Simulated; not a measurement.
An input (r2SCAN (PAW, without spin-orbit coupling)):

Input:
```yaml
crystal:
  lattice:
    - [2.9047847528, 0, 0]
    - [-1.4523923764, 2.5156173884, 0]
    - [0, 0, 9.9755586984]
  atoms:
    - { symbol: Al, position: [0.6666666667, 0.3333333333, 0.0290093402] }
    - { symbol: Al, position: [0.3333333333, 0.6666666667, 0.5290093402] }
    - { symbol: O, position: [0.6666666667, 0.3333333333, 0.5961906598] }
    - { symbol: O, position: [0.3333333333, 0.6666666667, 0.0961906598] }
basis: { ecutwfc: 500, ecutrho_ratio: 4, xc_grid: 4, fft_grid_basis: typed }
kpoints: { mp_grid: { grid: [18, 18, 5] } }
hamiltonian:
  xc: r2scan
  dispersion: none
  pseudopotentials: { kind: paw }
scf: { occupations: { method: fermi_dirac, width: 0.05 }, convergence: { dr2_threshold: 0.0000000004 } }
output: { forces: true, stress: true }
checkpoint: { write: state.ck, write_every: 1000 }
```

Task: Which set-up lines will the program print for symmetry, k-points, plane waves at Γ and bands?

Result: Space group P63mc (ITA 186) with 12 operations, k-points 111 of 1620, 1813 plane waves at Γ, 13 bands.

Swap products start from the parent's structure and symmetry; they can be hypothetical, and stability was not tested.
